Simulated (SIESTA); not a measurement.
```xyz
10
Lattice="2.8296 0.0000 0.0000 -0.0130 2.8343 0.0000 0.0000 0.0000 36.0307" Properties=species:S:1:pos:R:3 pbc="T T T"
Au     0.6205     0.5335     9.2362
Au     2.1112     2.0126     7.0000
Au     2.2935     2.1765    14.1848
Au     0.9676     0.8213    11.9486
Au     1.1499     0.9851    19.1335
Au     2.6406     2.4642    16.8973
Au    -0.0067     2.6281    24.0821
Au     1.4970     1.2729    21.8459
Au     1.6793     1.4367    29.0307
Au     0.3534     0.0816    26.7946
```

Method of the run: LDA PW92, numerical atomic orbitals DZP, PseudoDojo LDA standard norm-conserving potentials (rewritten from UPF to PSML) in SIESTA. The atoms are relaxed by FIRE in a fixed cell, with at most 40 steps and a force threshold of 0.02 eV/Å.

The set-up and first iterations of a SIESTA log for a (001) slab of Au (cut from a triclinic parent of space group no. 2, not from gold's usual fcc structure; 10 atoms in the cell):

```
reinit: Reading from file input.fdf

reinit: System Name: Au
reinit: System Label: siesta

coor:   Atomic-coordinates input format  =     Cartesian coordinates
coor:                                            (in Bohr units)

siesta: Atomic coordinates (Bohr) and species
siesta:      1.17261   1.00823  17.45387  1        1
siesta:      3.98959   3.80331  13.22811  1        2
siesta:      4.33405   4.11294  26.80537  1        3
siesta:      1.82852   1.55201  22.57962  1        4
siesta:      2.17299   1.86164  36.15709  1        5
siesta:      4.98996   4.65673  31.93126  1        6
siesta:     -0.01268   4.96635  45.50859  1        7
siesta:      2.82890   2.40543  41.28283  1        8
siesta:      3.17337   2.71505  54.86010  1        9
siesta:      0.66784   0.15412  50.63448  1       10

siesta: System type = slab

initatomlists: Number of atoms, orbitals, and projectors:     10   190   250

   [... lines left out ...]
diag: Parallel block-size                           = 64
diag: Parallel distribution                         =     1 x     1
diag: Used triangular part                          = Lower
diag: Absolute tolerance                            =  0.100E-15
diag: Orthogonalization factor                      =  0.100E-05
diag: Memory factor                                 =  1.0000

superc: Internal auxiliary supercell:     5 x     5 x     1  =      25
superc: Number of atoms, orbitals, and projectors:    250   4750   6250

                        Begin FIRE opt. move =      0

superc: Internal auxiliary supercell:     5 x     5 x     1  =      25
superc: Number of atoms, orbitals, and projectors:    250   4750   6250

outcell: Unit cell vectors (Ang):
        2.829567    0.000000    0.000000
       -0.013020    2.834281    0.000000
        0.000000    0.000000   36.030728

outcell: Cell vector modules (Ang)   :    2.829567    2.834311   36.030728
outcell: Cell angles (23,13,12) (deg):     90.0000     90.0000     90.2632
outcell: Cell volume (Ang**3)        :    288.9588
new_DM -- step:     1
Initializing Density Matrix...

Attempting to read DM from file... Failed...
DM filled with atomic data:

InitMesh: MESH = 32 x 32 x 432 = 442368
InitMesh: Mesh cutoff (required, used) =   350.000   352.303 Ry

stepf: Methfessel-Paxton step function
       Using Hermite-Gauss polynomials of order  0
        iscf     Eharris(eV)        E_KS(eV)     FreeEng(eV)     dDmax    Ef(eV) dHmax(eV)
   scf:    1   -39954.694548   -40069.353772   -40069.420518  2.007310 -0.555231 46.892136
   scf:    2   -22460.770377   -34367.099986   -34367.161710  7.049919 -1.390132673.666552
   scf:    3   -38502.653433   -40022.598653   -40022.629390  7.888273 -2.225397109.275794
   scf:    4   -40029.933292   -40078.036055   -40078.077887  0.516904 -1.986915 48.339731
   scf:    5   -40137.584471   -40120.739648   -40120.742036  0.480129 -3.060847 32.591330
```

Question: How does the run end?

Answer: The relaxation ended unconverged: it used up its 40 steps with a largest force of still about 1.2 eV/Å. It gives no final result for the task that was set. The log goes on:

```
   [... 15 lines left out ...]
   scf:   21   -40133.624220   -40133.624219   -40133.627474  0.000197 -3.391345  0.005860
   scf:   22   -40133.624216   -40133.624218   -40133.627474  0.000088 -3.391677  0.007959
   scf:   23   -40133.624221   -40133.624220   -40133.627474  0.000051 -3.391851  0.002311
   scf:   24   -40133.624220   -40133.624220   -40133.627474  0.000030 -3.392095  0.000823
SCF Convergence by DM+H criterion
max |DM_out - DM_in|         :     0.0000303271
max |H_out - H_in|      (eV) :     0.0008234114
SCF cycle converged after 24 iterations

Using DM_out to compute the final energy and forces

siesta: E_KS(eV) =           -40133.6242

siesta: E_KS - E_eggbox =    -40133.6242

siesta: Atomic forces (eV/Ang):
     1   -0.057909   -0.060144   -0.418259
     2   -0.037917   -0.047691    1.285653
     3   -0.076835   -0.087571   -0.315873
     4    0.069755    0.091324    0.254401
     5   -0.071625   -0.054090   -0.298742
     6    0.078898    0.047011    0.300589
     7   -0.062484   -0.086355   -0.252159
     8    0.082439    0.094821    0.317844
     9    0.044439    0.054296   -1.283841
    10    0.063396    0.050421    0.417503
   Tot    0.032159    0.002023    0.007115
   Max    1.285653
   Res    0.376461    sqrt( Sum f_i^2 / 3N )
   Max    1.285653    constrained

   [... lines left out ...]
outcell: Cell volume (Ang**3)        :    288.9588
        iscf     Eharris(eV)        E_KS(eV)     FreeEng(eV)     dDmax    Ef(eV) dHmax(eV)
siesta: FreeEng =    -40135.050220
siesta: Cell volume =        288.958800 Ang**3
siesta:         -24.46618346        -30.70368517  kBar
   [... lines left out ...]
     1    -0.017884   19.017884  Au
     2     0.017373   18.982627  Au
     3     0.012936   18.987064  Au
     4    -0.011600   19.011600  Au
     5    -0.002267   19.002267  Au
     6     0.000970   18.999030  Au
     7    -0.008724   19.008724  Au
     8     0.009715   18.990285  Au
     9     0.016693   18.983307  Au
    10    -0.017211   19.017211  Au
 Total    -0.000000

siesta: Electric dipole (a.u.)  =   -0.000000    0.000000   -0.000761
siesta: Electric dipole (Debye) =   -0.000000    0.000000   -0.001935
```

The starting cell comes from a database of computed structures (which also holds hypothetical and non-ambient phases and stackings), without a prior relaxation at this level. The slab is cut from that crystal, and its faces start unrelaxed. Its lattice was rescaled by up to half a per cent. Values carry the incompleteness of an atom-centred basis.

The run was DFT, LDA PW92, numerical atomic orbitals DZP, PseudoDojo LDA standard norm-conserving potentials (rewritten from UPF to PSML). Main settings of its input:

| setting | value |
|---|---|
| XC.functional | LDA |
| XC.authors | PW92 |
| potentials | PseudoDojo LDA standard |
| PAO.BasisSize | DZP |
| PAO.EnergyShift | 0.01 Ry |
| MeshCutoff | 350 Ry |
| kgrid.MonkhorstPack | 5 5 1 |
| OccupationFunction | MP |
| OccupationMPOrder | 0 |
| ElectronicTemperature | 1160.45 K |
| MaxSCFIterations | 150 |
| SCF.Mixer.Method | Pulay |
